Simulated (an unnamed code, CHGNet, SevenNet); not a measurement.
**Enthalpy of formation of LaCl3 (P6₃/m, No. 176; structure not from a measured cell) at several levels of theory**

No measured value is used here.

| level (code) | value (eV/atom) |
|---|---|
| CHGNet 0.3.0 | -2.846 |
| CHGNet-r²SCAN | -2.843 |
| SevenNet-0 | -2.516 |
| LDA (unnamed code) | -2.686 |
| PBE (unnamed code) | -2.461 |
| PBEsol (unnamed code) | -2.512 |
| PBE-D3(BJ) (unnamed code) | -2.595 |
| PBE-D4 (unnamed code) | -2.610 |
| r²SCAN (unnamed code) | -2.794 |
| r²SCAN-D4 (unnamed code) | -2.857 |
| r²SCAN+rVV10 (unnamed code) | -2.870 |

Density-functional levels without +SOC have no spin–orbit coupling, which shifts binding energies of heavy elements. CHGNet 0.3.0, CHGNet-r²SCAN, SevenNet-0: a reference is a gas molecule, outside the model's training data. CHGNet 0.3.0, CHGNet-r²SCAN, SevenNet-0, LDA, PBE, PBEsol, PBE-D3(BJ), PBE-D4, r²SCAN, r²SCAN-D4, r²SCAN+rVV10: the relaxation could not lower the start's symmetry, so the cell can be a saddle point above a distorted one. CHGNet 0.3.0: the energies of CHGNet 0.3.0 can hold anion corrections fitted to measured formation enthalpies. Each level is taken at its own relaxed cell. The unnamed code's density-functional and Hartree–Fock values are scalar-relativistic unless marked +SOC, with PAW data made under PBE.

Machine-learned potentials (CHGNet 0.3.0, CHGNet-r²SCAN, SevenNet-0) are trained on DFT data: a solid inside that data is no test of them.

The unnamed code is a program for electronic structure.
